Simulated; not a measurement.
Functionals compared on a slab of composition Al8(H2O5)3 (29 atoms a cell, 10.1 Å from the lowest to the highest atom), a constructed model, named by its composition alone, at the in-plane lattice given, in the program (plane waves, PAW). The structure was relaxed with PBE; the other rows are single points on it. Cutoff 420 eV (500 eV for r2SCAN). All three functionals used the same mesh, 6x6x1.

End structure:

```xyz
29
Lattice="4.8050 0.0000 0.0000 -2.4025 4.1613 0.0000 0.0000 0.0000 28.0000" Properties=species:S:1:pos:R:3 pbc="T T T"
Al     0.0000     2.7742     9.9117
Al     2.4025     1.3871    11.9896
Al     0.0000     2.7742    12.5197
Al     0.0000     0.0000    10.1927
Al     0.0000     0.0000    14.1644
Al     0.0000     2.7742    16.4915
Al     0.0000     0.0000    16.7724
Al     2.4025     1.3871    14.6946
O      0.9321     4.0093     8.9122
O      3.2693     2.9638     8.9122
O      0.6036     1.3494     8.9122
O      0.9317     1.3871    13.3421
O      1.4882     2.7716    11.1446
O      3.1379     0.1133    13.3421
O     -0.7418     4.0643    11.1446
O      3.1379     2.6609    13.3421
O     -0.7464     1.4867    11.1446
O     -1.4704     2.9261    17.7720
O     -0.9143     4.1639    15.5396
O      0.6036     1.4248    17.7720
O      4.0587     1.2875    15.5396
O      0.8668     3.9716    17.7720
O      1.6607     2.8711    15.5396
H      1.3672     3.4175     8.2710
H      3.5643     3.6366     8.2710
H     -0.1264     1.2685     8.2710
H     -1.0353     3.5179    18.4132
H     -0.1264     1.5057    18.4132
H      1.1617     3.2989    18.4132
```

Slab: 29 atoms; k 6x6x1, smearing 0.025 eV, dipole-corrected; all atoms relaxed; held to the start's symmetry, so lower structures may exist; no spin, no spin-orbit, no U.

```csv
functional,gap of the slab on its k-mesh (eV),highest filled level below the top vacuum level (eV),rough cost of the single point
PBE,4.86,5.88,–
r2SCAN,5.66,6.24,very roughly 2.1 core-minutes
HSE06,___,___,roughly 21 core-minutes
```

### Question
What belongs in the gaps?

### Answer

- HSE06, gap of the slab on its k-mesh (eV): 6.37
- HSE06, highest filled level below the top vacuum level (eV): 7.04

The program is a first-principles code.
